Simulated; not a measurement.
# PBE against PBEsol: hypothetical I4_132 Ge, pressure −1 GPa

Start from Ge (space group I4_132, No. 214; a = 6.9215 Å; a hypothetical phase, not in the database extracts checked).

(Cell as relaxed with PBE.)

Levels (PAW): PBE (420 eV, no spin-orbit coupling); PBEsol (420 eV, scalar-relativistic without spin-orbit coupling).

Each level relaxes its own structure.

| base | PBE | PBEsol |
|---|---|---|
| volume per atom | 41.45 Å³ | 39.33 Å³ |
| lattice parameter a | 6.922 Å | 6.801 Å |
| band gap | zero | zero |

The change: a negative pressure, −1 GPa.

```json
[
 {"quantity": "shortest interatomic distance", "PBE": "2.489 Å", "PBEsol": "(withheld)"},
 {"quantity": "band gap", "PBE": "zero", "PBEsol": "(withheld)"}
]
```

Problem. Predict the PBEsol column.

Solution. 
- shortest interatomic distance, PBEsol: 2.439 Å
- band gap, PBEsol: zero

PBE's shortest interatomic distance lies 0.050 Å above PBEsol's (2.1 %); the two agree on the band gap. Neither level is exact; PBEsol is the comparison here, not a measurement.

Load acts through the strain it causes; cell and atoms are relaxed under it. No phonon test of stability was made.
